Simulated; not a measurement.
A structure of (B,Al)N alloy cell Al5B3N8 (wurtzite start) off equilibrium:

```
CELL_PARAMETERS angstrom
      6.16487     0.11269    -0.10507
     -2.98300     5.08903     0.06661
     -0.18090     0.02592     9.30527
ATOMIC_POSITIONS crystal
  Al 0.13181 0.32057 0.97726
  Al 0.18511 0.33293 0.51586
  B  0.25656 0.87992 0.01681
  Al 0.18072 0.84074 0.50598
  B  0.58641 0.36700 0.00649
  B  0.69998 0.32682 0.51130
  B  0.69407 0.84546 0.99561
  Al 0.67529 0.83662 0.49436
  Al 0.34601 0.18060 0.25443
  B  0.26093 0.12707 0.77542
  Al 0.34364 0.66854 0.22938
  Al 0.34849 0.68581 0.76450
  Al 0.83488 0.17800 0.23511
  B  0.75627 0.11382 0.75781
  Al 0.84403 0.67244 0.23384
  Al 0.81713 0.64371 0.75491
  N  0.15948 0.32518 0.18023
  N  0.23256 0.33560 0.71677
  N  0.17631 0.84830 0.16985
  N  0.16727 0.86629 0.70796
  N  0.65088 0.33448 0.15912
  N  0.74204 0.32493 0.67594
  N  0.67382 0.84262 0.16245
  N  0.67073 0.85396 0.68974
  N  0.39396 0.19294 0.45210
  N  0.33405 0.14558 0.94085
  N  0.34161 0.66901 0.43359
  N  0.29444 0.68452 0.95628
  N  0.84505 0.18737 0.43565
  N  0.80482 0.10224 0.91677
  N  0.83843 0.64806 0.43998
  N  0.71322 0.61886 0.94165
```

Calculation: PBE (plane waves to 420 eV, PAW). No spin–orbit coupling. Its k-point mesh 4×4×2, Fermi–Dirac width 0.01 eV.

Task: What forces act on the atoms (eV/Å, in the order given), and what is the pressure?

Result: 
| atom | Fx | Fy | Fz |
|---|---|---|---|
| Al1 | -0.059 | -0.032 | 0.396 |
| Al2 | 0.198 | 0.145 | -0.558 |
| B3 | -0.735 | 0.182 | 0.144 |
| Al4 | 0.173 | 0.116 | -0.180 |
| B5 | 0.324 | -0.821 | 0.368 |
| B6 | 0.370 | -0.064 | -0.531 |
| B7 | 0.474 | -0.259 | 0.510 |
| Al8 | -0.248 | -0.035 | -0.274 |
| Al9 | -0.003 | -0.098 | -0.447 |
| B10 | 0.531 | -0.128 | 0.352 |
| Al11 | -0.179 | -0.097 | 0.176 |
| Al12 | 0.006 | -0.017 | -0.198 |
| Al13 | -0.095 | 0.121 | -0.226 |
| B14 | 0.106 | -0.021 | -0.196 |
| Al15 | 0.137 | -0.017 | -0.247 |
| Al16 | -0.087 | 0.344 | -0.001 |
| N17 | -0.055 | -0.102 | 0.031 |
| N18 | -0.135 | 0.254 | 0.005 |
| N19 | 0.153 | 0.079 | -0.061 |
| N20 | 0.010 | -0.099 | -0.123 |
| N21 | -0.159 | 0.159 | 0.169 |
| N22 | -0.039 | -0.189 | 0.142 |
| N23 | 0.016 | 0.045 | -0.007 |
| N24 | -0.087 | 0.187 | 0.094 |
| N25 | -0.004 | -0.060 | 0.081 |
| N26 | 0.477 | -0.096 | -0.094 |
| N27 | -0.002 | 0.006 | 0.432 |
| N28 | -0.130 | 0.060 | -0.239 |
| N29 | -0.602 | 0.097 | 0.458 |
| N30 | -0.202 | 0.182 | 0.044 |
| N31 | 0.052 | -0.203 | 0.241 |
| N32 | -0.203 | 0.361 | -0.257 |

Pressure: 2.07 GPa.
